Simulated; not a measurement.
# Surface energy of the GaAs(111) slab, the mean of its two faces: levels of theory

This concerns the surface energy of the GaAs(111) slab, the mean of its two faces. Reaction: 4 GaAs (zinc blende) → cell A.

A: a slab of GaAs (zinc blende, F-43m) cut along (111), 8 atoms, hexagonal cell of 4.06 Å (14.3 Å²), symmetry P3m1, 10.9 Å thick under 16 Å of vacuum, in-plane vectors held at the crystal's; planes from bottom to top: (As | Ga) × 4, its two faces unlike (dipole correction applied); all atoms within 0.5 Å of the crystal's sites, so no reconstruction, which faces of such crystals often take at lower energy; spin state with PBE: run without spin.

Method: PAW, neutral cells at 0 K with nuclei at rest, on structures from PBE. The program runs with its default PAW set. Other levels take these structures. The lattices are those relaxed with PBE, so at other levels the solids can be strained, which adds to the spread. A dispersion term (D3(BJ), or D4 for r2SCAN) was computed beside these levels and is taken off wherever the name lacks it. GaAs (zinc blende) has a gap with both PBE and r2SCAN+D4, but PBE's is so small that the Fermi–Dirac smearing of 0.05 eV partly fills levels across it.

```tsv
Functional	value (J/m²)
PBE	1.09
PBE+D3(BJ)	1.34
LDA	1.29
PBEsol	___
RPBE	1.00
r2SCAN+D4	1.45
```

### Question
What belongs in the gaps?

### Answer

- PBEsol, value (J/m²): 1.21

The levels span 0.45 J/m², from RPBE (1.00) to r2SCAN+D4 (1.45).

Rough cost of one single point on cell A, against PBEsol's on the same shared machine and with each level's own mesh and cutoff: r2SCAN about 3 times.
